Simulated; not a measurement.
```xyz
45
Lattice="4.0246 0.0000 0.0000 0.0000 4.0246 0.0000 0.0000 0.0000 38.0127" Properties=species:S:1:pos:R:3 pbc="T T T"
Sr     0.0000     0.0000     0.0087
O      2.0123     2.0123     0.0115
Zr     2.0123     2.0123     2.1368
O      2.0123     0.0000     2.1371
O      0.0000     2.0123     2.1371
Sr     0.0000     0.0000     4.2595
O      2.0123     2.0123     4.2613
Zr     2.0123     2.0123     6.3863
O      2.0123     0.0000     6.3863
O      0.0000     2.0123     6.3863
Sr     0.0000     0.0000     8.5132
O      2.0123     2.0123     8.5114
Zr     2.0123     2.0123    10.6358
O      2.0123     0.0000    10.6356
O      0.0000     2.0123    10.6356
Sr     0.0000     0.0000    12.7639
O      2.0123     2.0123    12.7611
Hf     2.0123     2.0123    14.8663
O      2.0123     0.0000    14.8662
O      0.0000     2.0123    14.8662
Sr     0.0000     0.0000    16.9744
O      2.0123     2.0123    16.9723
Hf     2.0123     2.0123    19.0775
O      2.0123     0.0000    19.0777
O      0.0000     2.0123    19.0777
Sr     0.0000     0.0000    21.1830
O      2.0123     2.0123    21.1826
Hf     2.0123     2.0123    23.2877
O      2.0123     0.0000    23.2877
O      0.0000     2.0123    23.2877
Sr     0.0000     0.0000    25.3927
O      2.0123     2.0123    25.3927
Hf     2.0123     2.0123    27.4977
O      2.0123     0.0000    27.4976
O      0.0000     2.0123    27.4976
Sr     0.0000     0.0000    29.6023
O      2.0123     2.0123    29.6027
Hf     2.0123     2.0123    31.7078
O      2.0123     0.0000    31.7077
O      0.0000     2.0123    31.7077
Sr     0.0000     0.0000    33.8110
O      2.0123     2.0123    33.8131
Hf     2.0123     2.0123    35.9190
O      2.0123     0.0000    35.9191
O      0.0000     2.0123    35.9191
```

Level of theory: PBE (plane waves to 420 eV, PAW). No spin–orbit coupling; PBE gaps are too small against experiment. Its k-point mesh 6×6×1, Fermi–Dirac width 0.01 eV.

Task: This cell holds two materials in layers. Name them, and give its gap.

Result: A (001) superlattice of 3 unit cells of SrZrO3 and 6 of SrHfO3 (both in the cubic perovskite type), in-plane lattice that of KTaO3; the cell holds Sr9O27Zr3Hf6 (SrZrO3 and SrHfO3 held in this type, which need not be the stable form; untilted and non-polar, as the cell's symmetry holds it, where a distortion can lie lower).
The strain of bulk SrZrO3 held on this lattice, in plane and along the normal is -3.53 %, then +1.87 %, the strain of bulk SrHfO3 held on this lattice, in plane and along the normal comes out as -3.03 %, then +1.45 % and the PBE gap of the superlattice over the mesh and listed points off it comes out as 3.46 eV.
